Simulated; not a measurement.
# A Al slab with (111) faces (20 atoms a cell, 20 planes), at the in-plane lattice given

These are PBE with D3(BJ) dispersion (plane waves to 420 eV, PAW) values and carry that method's errors.

Set-up: 20 atoms; mesh 12x12x1; 0.1 eV smearing; dipole correction on; all atoms relaxed, in-plane lattice held fixed and not fitted to this level (the planes draw together through the whole slab, so the energy released is largely that of the inner planes, not of the surfaces alone); start symmetry kept, larger cells not searched; no spin, no spin-orbit, no U.

End structure:

```yaml
crystal:
  lattice:
    - [2.86378, 0.00000, 0.00000]
    - [1.43189, 2.48011, 0.00000]
    - [0.00000, 0.00000, 85.00000]
  atoms:
    - { symbol: Al, position: [0.66667, 0.66667, 0.10158] }
    - { symbol: Al, position: [0.00000, 0.00000, 0.12877] }
    - { symbol: Al, position: [0.33333, 0.33333, 0.15537] }
    - { symbol: Al, position: [0.66667, 0.66667, 0.18211] }
    - { symbol: Al, position: [0.00000, 0.00000, 0.20882] }
    - { symbol: Al, position: [0.33333, 0.33333, 0.23548] }
    - { symbol: Al, position: [0.66667, 0.66667, 0.26217] }
    - { symbol: Al, position: [0.00000, 0.00000, 0.28881] }
    - { symbol: Al, position: [0.33333, 0.33333, 0.31547] }
    - { symbol: Al, position: [0.66667, 0.66667, 0.34212] }
    - { symbol: Al, position: [0.00000, 0.00000, 0.36879] }
    - { symbol: Al, position: [0.33333, 0.33333, 0.39543] }
    - { symbol: Al, position: [0.66667, 0.66667, 0.42209] }
    - { symbol: Al, position: [0.00000, 0.00000, 0.44874] }
    - { symbol: Al, position: [0.33333, 0.33333, 0.47543] }
    - { symbol: Al, position: [0.66667, 0.66667, 0.50208] }
    - { symbol: Al, position: [0.00000, 0.00000, 0.52880] }
    - { symbol: Al, position: [0.33333, 0.33333, 0.55554] }
    - { symbol: Al, position: [0.66667, 0.66667, 0.58214] }
    - { symbol: Al, position: [0.00000, 0.00000, 0.60932] }
```

```yaml
work_function_of_the_top_face: 4.06 eV
energy_released_by_relaxation: 0.13 eV
cost: very roughly 17 core-minutes
```
